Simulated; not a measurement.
Input for Hf-slab alone, frozen as in the stack:

Input:
```yaml
crystal:
  lattice:
    - [8.690803947, -0.000000029, 0.0]
    - [-4.345401948, 7.526457012, 0.0]
    - [0.0, 0.0, 28.6]
  atoms:
    - { symbol: Hf, position: [0.106359821, 0.705391961, 0.40959816] }
    - { symbol: Hf, position: [0.0, 0.0, 0.405961737] }
    - { symbol: Hf, position: [0.294608039, 0.400967859, 0.40959816] }
    - { symbol: Hf, position: [0.599032141, 0.893640179, 0.40959816] }
    - { symbol: Hf, position: [0.453443288, 0.150460746, 0.416926493] }
    - { symbol: Hf, position: [0.697017458, 0.546556712, 0.416926493] }
    - { symbol: Hf, position: [0.849539254, 0.302982542, 0.416926493] }
    - { symbol: Hf, position: [0.181242691, 0.949602315, 0.49483486] }
    - { symbol: Hf, position: [0.050397685, 0.231640376, 0.49483486] }
    - { symbol: Hf, position: [0.333333333, 0.666666667, 0.490639655] }
    - { symbol: Hf, position: [0.620922537, 0.08864463, 0.500531864] }
    - { symbol: Hf, position: [0.467722094, 0.379077463, 0.500531864] }
    - { symbol: Hf, position: [0.768359624, 0.818757309, 0.49483486] }
    - { symbol: Hf, position: [0.91135537, 0.532277906, 0.500531864] }
    - { symbol: Hf, position: [0.1428571, 0.7142857, 0.586013677] }
    - { symbol: Hf, position: [0.0, 0.0, 0.585081553] }
    - { symbol: Hf, position: [0.2857143, 0.4285714, 0.586013677] }
    - { symbol: Hf, position: [0.5714286, 0.8571429, 0.586013677] }
    - { symbol: Hf, position: [0.4285714, 0.1428571, 0.586628006] }
    - { symbol: Hf, position: [0.7142857, 0.5714286, 0.586628006] }
    - { symbol: Hf, position: [0.8571429, 0.2857143, 0.586628006] }
    - { symbol: Hf, position: [0.1904762, 0.952381, 0.666885713] }
    - { symbol: Hf, position: [0.047619, 0.2380952, 0.666885713] }
    - { symbol: Hf, position: [0.333333333, 0.666666667, 0.666685452] }
    - { symbol: Hf, position: [0.6190476, 0.0952381, 0.667463587] }
    - { symbol: Hf, position: [0.4761905, 0.3809524, 0.667463587] }
    - { symbol: Hf, position: [0.7619048, 0.8095238, 0.666885713] }
    - { symbol: Hf, position: [0.9047619, 0.5238095, 0.667463587] }
  symmetry: { detect: true }
basis:
  ecutwfc: 420
  ecutrho_ratio: 4
  xc_grid: 2
kpoints:
  mp_grid: { grid: [5, 5, 1] }
hamiltonian:
  xc: pbe
  dispersion: d3bj
  pseudopotentials: { kind: paw }
scf:
  n_extra_bands: 83
  occupations: { method: fermi_dirac, width: 0.05 }
output:
  forces: true
  eigenvalues: true
efield:
  axis: 3
  dipole_correction: true
```

Calculation: PBE+D3(BJ) (plane waves to 420 eV, PAW). Scalar-relativistic, without spin–orbit coupling. Its k-point mesh 5×5×1, Fermi–Dirac width 0.05 eV. A dipole correction is on.

Write the closing report of this run, without the band table and long remarks, to eight decimals at most.


```
SCF converged after 10 iterations
Free energy (F): -440191.972538 eV
Harris-Foulkes:  -440191.972538 eV  (|F-HF|=4.42e-8)
Internal energy: -440191.657524 eV  (E = F + TS)
E sigma→0 (E₀):  -440191.815031 eV
Entropy (-TS):   -0.315014 eV (-11.250 meV/atom)
Fermi energy:    3.974957 eV
Dipole field:    D = -0.003020 V/Å  (p = -0.031221 e·Å, saw-weighted, corrected)
Work function:   Φ+ = 4.2629 eV   Φ− = 4.1765 eV
Levels:          The Fermi level and band energies are counted from a zero that moves with the ramp; work functions are not
--- Per-component energies (eV) ---
  E_band       = -10650.429244
  E_kinetic    = 11835.602488
  E_local      = -1696706.397423  (includes V_loc(G=0)·N_el)
  E_nonlocal   = -34845.787189
  E_hartree    = 838328.483022
  E_xc         = -8378.497531
  E_vxc        = -7419.537288  (∫ρ·V_xc dr)
  E_paw        = -193970.284304  (= ΣΔE_a)
  E_vpaw       = 39828.719972  (= ΣTr[D̂ρ^β])
  E_aug_tail   = -0.000036  (compensation charges beyond the density's cutoff)
  E_efield     = 0.000047  (sawtooth field / dipole correction)
  E_vefield    = 0.240512  (∫n·V_field dr)
  E_ewald      = 643554.077301
  E_disp       = -8.853898  (pairwise vdW)
  E_smearing   = -0.315014  (= −TS)
  E_closure    = 0.000000  (closes the sum)
  Σ components = -440191.972538   (vs F -440191.972538, Δ=0.00e0)
--- Forces (eV/Å), atoms counted from 1 ---
  atom   1  Hf     0.53728355     0.31135989     0.86544289
  atom   2  Hf     0.00000000     0.00000000     0.97299988
  atom   3  Hf    -0.53828735     0.30962126     0.86544289
  atom   4  Hf     0.00100380    -0.62098115     0.86544289
  atom   5  Hf    -0.89720033    -0.46846555     0.08708480
  atom   6  Hf     0.04289710     1.01123106     0.08708480
  atom   7  Hf     0.85430324    -0.54276551     0.08708480
  atom   8  Hf     0.25656319     0.02297242    -0.53993822
  atom   9  Hf    -0.14817630     0.21070403    -0.53993822
  atom  10  Hf    0.00000000     0.00000000    -0.52012377
  atom  11  Hf    -0.11890960     0.17789337    -0.73959953
  atom  12  Hf     0.21351498     0.01403205    -0.73959953
  atom  13  Hf    -0.10838689    -0.23367645    -0.53993822
  atom  14  Hf    -0.09460538    -0.19192542    -0.73959953
  atom  15  Hf     0.22585945     0.16634000     0.03172468
  atom  16  Hf     0.00000000     0.00000000     0.09437071
  atom  17  Hf    -0.25698439     0.11243002     0.03172468
  atom  18  Hf     0.03112494    -0.27877002     0.03172468
  atom  19  Hf    -0.06498636    -0.06113460     0.14085561
  atom  20  Hf    -0.02045094     0.08684713     0.14085561
  atom  21  Hf     0.08543729    -0.02571254     0.14085561
  atom  22  Hf     0.00620001     0.01658392    -0.01789887
  atom  23  Hf    -0.01746210    -0.00292259    -0.01789887
  atom  24  Hf     0.00000000    0.00000000     0.03160813
  atom  25  Hf    -0.02527129     0.01248621    -0.02055111
  atom  26  Hf     0.02344902     0.01564247    -0.02055111
  atom  27  Hf     0.01126209    -0.01366133    -0.01789887
  atom  28  Hf     0.00182227    -0.02812868    -0.02055111
  max |Σ_I F_I| component: 2.16e-4 eV/Å
```

Cost: about 6 core-minutes (a rough figure).
